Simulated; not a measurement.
Consider this model of liquid or glassy (it is in mid-quench) Hf₁₄O₃₅Si₄. The frame is taken from the quench, at a set temperature of 2392 K (mean kinetic temperature of the ramp that ends there 2545 K), run with the CHGNet potential and a short-range wall. O atoms were pushed apart under 1.9 Å during the dynamics, to hinder bonds among them. The volume is set by the preparation, not predicted. It is a model cell: composition and starting density were chosen by hand, and all elements were melted together. Formal charges leave 2 electrons over. The stretch lasted under a few ps.

```yaml
crystal:
  lattice:
    - [8.91219, 0.00000, 0.00000]
    - [0.00000, 8.91219, 0.00000]
    - [0.00000, 0.00000, 8.91219]
  atoms:
    - { symbol: Hf, position: [0.62472, 0.98689, 0.14036] }
    - { symbol: Hf, position: [0.02501, 0.84127, 0.96502] }
    - { symbol: Hf, position: [0.15803, 0.03174, 0.56946] }
    - { symbol: Hf, position: [0.13278, 0.60835, 0.52351] }
    - { symbol: Hf, position: [0.63452, 0.60208, 0.48529] }
    - { symbol: Hf, position: [0.55484, 0.44736, 0.09719] }
    - { symbol: Hf, position: [0.39522, 0.16281, 0.28028] }
    - { symbol: Hf, position: [0.72795, 0.25279, 0.54121] }
    - { symbol: Hf, position: [0.46481, 0.14539, 0.85071] }
    - { symbol: Hf, position: [0.24874, 0.59482, 0.15451] }
    - { symbol: Hf, position: [0.78172, 0.52177, 0.82706] }
    - { symbol: Hf, position: [0.42117, 0.74558, 0.80337] }
    - { symbol: Hf, position: [0.81816, 0.97695, 0.75387] }
    - { symbol: Hf, position: [0.18415, 0.37708, 0.81895] }
    - { symbol: O, position: [0.04830, 0.68189, 0.17655] }
    - { symbol: O, position: [0.18379, 0.53429, 0.97209] }
    - { symbol: O, position: [0.37012, 0.69232, 0.42820] }
    - { symbol: O, position: [0.13599, 0.48397, 0.33919] }
    - { symbol: O, position: [0.96308, 0.50093, 0.69963] }
    - { symbol: O, position: [0.85766, 0.75418, 0.79962] }
    - { symbol: O, position: [0.60672, 0.94646, 0.88349] }
    - { symbol: O, position: [0.58119, 0.76598, 0.64680] }
    - { symbol: O, position: [0.97707, 0.29961, 0.86989] }
    - { symbol: O, position: [0.80626, 0.50559, 0.08646] }
    - { symbol: O, position: [0.41536, 0.34403, 0.90916] }
    - { symbol: O, position: [0.19626, 0.19881, 0.37914] }
    - { symbol: O, position: [0.28138, 0.79924, 0.00115] }
    - { symbol: O, position: [0.13684, 0.92996, 0.76276] }
    - { symbol: O, position: [0.43236, 0.09885, 0.06472] }
    - { symbol: O, position: [0.48286, 0.63548, 0.16129] }
    - { symbol: O, position: [0.02945, 0.29141, 0.17514] }
    - { symbol: O, position: [0.66098, 0.45416, 0.65238] }
    - { symbol: O, position: [0.61065, 0.41431, 0.36863] }
    - { symbol: O, position: [0.79226, 0.78307, 0.08283] }
    - { symbol: O, position: [0.88589, 0.02731, 0.56215] }
    - { symbol: O, position: [0.70739, 0.18999, 0.04696] }
    - { symbol: O, position: [0.57145, 0.61050, 0.91639] }
    - { symbol: O, position: [0.27927, 0.19969, 0.69259] }
    - { symbol: O, position: [0.08497, 0.81733, 0.49886] }
    - { symbol: O, position: [0.91677, 0.32302, 0.47737] }
    - { symbol: O, position: [0.39708, 0.95763, 0.60817] }
    - { symbol: O, position: [0.83449, 0.63462, 0.35789] }
    - { symbol: O, position: [0.93052, 0.05443, 0.97433] }
    - { symbol: O, position: [0.63469, 0.87808, 0.37336] }
    - { symbol: O, position: [0.36333, 0.93813, 0.33559] }
    - { symbol: O, position: [0.27489, 0.62984, 0.68649] }
    - { symbol: O, position: [0.57918, 0.15749, 0.40752] }
    - { symbol: O, position: [0.64684, 0.17647, 0.72764] }
    - { symbol: O, position: [0.36195, 0.37440, 0.20248] }
    - { symbol: Si, position: [0.07418, 0.31434, 0.35471] }
    - { symbol: Si, position: [0.46819, 0.85968, 0.47447] }
    - { symbol: Si, position: [0.86209, 0.65336, 0.18156] }
    - { symbol: Si, position: [0.87704, 0.24162, 0.04535] }
```

Level of theory: PBE, scalar-relativistic without spin-orbit coupling (plane waves to 420 eV, PAW). Sampling: the zone centre alone; Fermi-Dirac width 0.1 eV; no spin polarisation.

### Question
What static pressure (without the ions' kinetic part) does the frame have on this sampling and cutoff?

### Answer
0.06 GPa

### Question
Give the forces on the atoms.

### Answer

| atom | Fx | Fy | Fz |
|---|---|---|---|
| Hf1 | 1.13 | -4.28 | -0.49 |
| Hf2 | 2.25 | -0.05 | -0.83 |
| Hf3 | 0.18 | -3.39 | 0.69 |
| Hf4 | -1.48 | 3.80 | 1.64 |
| Hf5 | 0.42 | 0.15 | -4.18 |
| Hf6 | 0.13 | 1.24 | 0.75 |
| Hf7 | -0.06 | 0.35 | 1.50 |
| Hf8 | -2.43 | 0.25 | -2.70 |
| Hf9 | -0.64 | -1.80 | -3.60 |
| Hf10 | 4.45 | 1.61 | 3.22 |
| Hf11 | 1.51 | 1.77 | 0.46 |
| Hf12 | 0.37 | 0.89 | 2.82 |
| Hf13 | -2.52 | -1.24 | 2.26 |
| Hf14 | -0.95 | 0.84 | -0.87 |
| O15 | -2.81 | 2.58 | -1.69 |
| O16 | -1.10 | -2.02 | -3.27 |
| O17 | 1.84 | -0.95 | 1.25 |
| O18 | 0.57 | -0.35 | 0.84 |
| O19 | 2.59 | 1.41 | -1.53 |
| O20 | 1.26 | 0.83 | 1.10 |
| O21 | -0.75 | 0.09 | 1.63 |
| O22 | 0.47 | -0.53 | -1.99 |
| O23 | -1.93 | -0.48 | 2.88 |
| O24 | -0.53 | -1.90 | -1.12 |
| O25 | -0.40 | 1.75 | 0.57 |
| O26 | 1.46 | -3.56 | 2.86 |
| O27 | -1.28 | -0.01 | -0.69 |
| O28 | -1.80 | 0.23 | 2.02 |
| O29 | 0.48 | -1.00 | 2.37 |
| O30 | -0.56 | -0.22 | 0.69 |
| O31 | -3.17 | -1.61 | -1.57 |
| O32 | 0.33 | -0.03 | 0.06 |
| O33 | 0.50 | 1.39 | -0.27 |
| O34 | 0.05 | 3.33 | 0.01 |
| O35 | 0.73 | 2.14 | -0.76 |
| O36 | -2.05 | 1.03 | 1.71 |
| O37 | 0.26 | -0.73 | -2.45 |
| O38 | -0.67 | 0.80 | 1.14 |
| O39 | 0.88 | 0.01 | -0.31 |
| O40 | 5.54 | -0.13 | -3.26 |
| O41 | -1.56 | 0.58 | 2.26 |
| O42 | -1.21 | -0.27 | 1.45 |
| O43 | 0.04 | -1.53 | 0.39 |
| O44 | -1.09 | -1.18 | -0.14 |
| O45 | -0.57 | 2.89 | -1.25 |
| O46 | 0.33 | -2.02 | 1.96 |
| O47 | -0.69 | -1.34 | -1.69 |
| O48 | 1.58 | -0.97 | 0.99 |
| O49 | -0.07 | 0.02 | -0.88 |
| Si50 | -6.77 | 3.13 | -1.55 |
| Si51 | -0.23 | -0.87 | -3.34 |
| Si52 | 0.94 | -0.80 | 2.58 |
| Si53 | 7.02 | 0.12 | -1.70 |
(forces in eV/Å)
